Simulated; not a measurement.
Converging shifted k-point meshes: CuAgO₂ (Cm, 4 atoms in the cell)

```
CuAgO2
1.0
    3.29558    -1.41972     0.00000
    3.29558     1.41972     0.00000
   -2.38086     0.00000     5.55598
Cu Ag O
1 1 2
Cartesian
  2.10515   0.00000   2.82799
  0.00000   0.00000   0.00000
  5.09461   0.00000   1.57662
 -0.88432   0.00000   3.97936
```

Method: PBEsol, default PAW files made with PBE (plane waves).

Base settings: basis.ecutwfc = 420 eV; kpoints.mp_grid.grid = 11 11 5; hamiltonian.xc = pbesol; hamiltonian.pseudopotentials = {kind: paw} (the program's default PAW files); scf.occupations.method = gaussian; scf.occupations.width = 0.1 eV.

In this ladder: kpoints.mp_grid.shift = 0.5 0.5 0.5.

Only quantities that move along the ladder and can be compared are tabulated.

The count of work is k-points × plane waves × bands × iterations; it is no time. 

The starting cell comes from a database of computed structures (which also holds hypothetical and non-ambient phases and stackings), without a prior relaxation at this level. Its lattice was rescaled by up to half a per cent. One atom was moved a little off its site on purpose. Spin polarisation is off, so a magnetic state, if there is one, cannot be reached. In the base run, with a pressure of about -8 GPa the cell is away from its equilibrium volume at this level. In the base run, forces exceed 1 eV/Å. The program's pressure includes its estimate of the finite-basis (Pulay) stress. The run gives no clean gap (levels at the Fermi energy touch, overlap or are partly filled at this smearing), which alone does not show that the compound is a metal.

Steps (kpoints.mp_grid.grid): 2 2 1; 3 3 1; 3 3 2; 4 4 2; 5 5 2; 5 5 3; 6 6 3; 7 7 3; 7 7 4; 8 8 4; 9 9 4; 11 11 5; 13 13 6; 16 16 8; 20 20 10.

### Question
What is the coarsest kpoints.mp_grid.grid that holds the forces within 0.02 eV/Å of the last step, with all finer ones?

### Answer
7 7 3, at 0.042 of the last step's count of work; the step before is off by 0.023 eV/Å.

### Question
What is the coarsest kpoints.mp_grid.grid that holds the free energy within 2 meV/atom of the last step, with all finer ones?

### Answer
6 6 3, at 0.028 of the last step's count of work; the step before is off by 5.4 meV/atom.

| kpoints.mp_grid.grid | free energy less the last step's (meV/atom) | pressure (GPa) | largest difference of a force vector from the last step's (eV/Å) | count of work / last |
|---|---|---|---|---|
| 2 2 1 | -18.20 | -7.11 | 0.527 | 0.0026 |
| 3 3 1 | -44.03 | -8.32 | 0.255 | 0.0052 |
| 3 3 2 | -4.48 | -8.09 | 0.097 | 0.0071 |
| 4 4 2 | -5.45 | -7.98 | 0.113 | 0.011 |
| 5 5 2 | 3.25 | -7.84 | 0.037 | 0.014 |
| 5 5 3 | 5.38 | -7.81 | 0.035 | 0.023 |
| 6 6 3 | -1.23 | -7.90 | 0.023 | 0.028 |
| 7 7 3 | -0.02 | -7.86 | 0.007 | 0.042 |
| 7 7 4 | -0.47 | -7.85 | 0.015 | 0.053 |
| 8 8 4 | -0.24 | -7.87 | 0.009 | 0.069 |
| 9 9 4 | -0.16 | -7.86 | 0.004 | 0.086 |
| 11 11 5 | -0.31 | -7.87 | 0.005 | 0.16 |
| 13 13 6 | -0.04 | -7.87 | 0.002 | 0.26 |
| 16 16 8 | -0.11 | -7.87 | 0.003 | 0.52 |
| 20 20 10 | 0.00 | -7.86 | 0.000 | 1.0 |

Keys are those of the program.
